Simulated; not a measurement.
Reference: ScAl2 (Fd-3m), PBEsol, DFPT electron-phonon coupling, linearised Boltzmann equation (plane waves, PAW, scalar-relativistic); geometry: relaxed with this functional, without spin-orbit coupling.

Al2Sc is taken in the cubic space group Fd-3m, origin choice 1 (No. 227), the cubic Laves (MgCu2 type) structure, Pearson symbol cF24. Cell: a = b = c = 7.527 Å, α = β = γ = 90.00°. Sc on 8a sees 12 Al at 3.120 Å and 4 Sc at 3.259 Å. Al on 16d is surrounded by 6 Al at 2.661 Å and 6 Sc at 3.120 Å. (Neighbours: up to the widest gap in distance over summed covalent radii, below 1.35, at either atom.)
(The calculation used a cell of 6 atoms; values per cell refer to that cell.)

- resistivity at 300 K = 18.6 μΩ·cm

Q: Replace Sc by La on the same sites and relax. What happens?

A: LaAl2 (Fd-3m): volume per atom 17.8 to 21.8 Å³; resistivity at 300 K rises (18.6 μΩ·cm to 48 μΩ·cm).

Q: Swap Sc for Y, keeping the structure type. How do these values move?

A: YAl2 (Fd-3m): volume per atom 17.8 to 19.8 Å³; resistivity at 300 K rises (18.6 μΩ·cm to 34 μΩ·cm).

Q: Replace Sc by Lu on the same sites and relax. What happens?

A: LuAl2 (Fd-3m): volume per atom 17.8 to 18.8 Å³; resistivity at 300 K rises (18.6 μΩ·cm to 24 μΩ·cm).

Moves up to 11 % count as about the same. Metals; harmonic phonons alone scatter; means over directions. Halving the electron mesh moves these values by up to 8 %; q meshes are mostly untested. Some of the runs warned that the eigensolver left states short of its tolerance. Spin-orbit coupling is left out.

Computed structure with no diffraction record at hand here (it may be known, metastable or hypothetical): LaAl2 (Fd-3m), LuAl2 (Fd-3m), ScAl2 (Fd-3m). The missing spin-orbit coupling matters most for LuAl2 (Fd-3m).
